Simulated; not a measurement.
For SiO2 (C222₁, No. 20, 12 atoms in the cell; start mp-7648; a measured phase of this formula has another space group), LDA (plane waves, PAW) gives:

```
Quantity                Value
---------------  ------------
cohesive energy  7.42 eV/atom
band gap              5.56 eV
```

Problem. What does r²SCAN+rVV10 (PAW) give for the same quantities?

Solution. 
- cohesive energy: 6.54 eV/atom (drops by 0.88 eV/atom)
- band gap: 6.28 eV (increases by 0.72 eV)

Changes are worked out from the printed values.

Unless a cell is named, each level is at its own relaxed cell (LDA 14.60, r²SCAN+rVV10 14.27 Å³/atom).

Density-functional gaps are differences of (generalised) Kohn–Sham levels.

Caveats: the relaxation could not lower the start's symmetry, so the cell can be a saddle point above a distorted one (LDA, r²SCAN+rVV10). The program's density-functional and Hartree–Fock values are scalar-relativistic unless marked +SOC, with PAW data made under PBE.

A start named mp-… is a Materials Project structure, which need not be a measured phase.
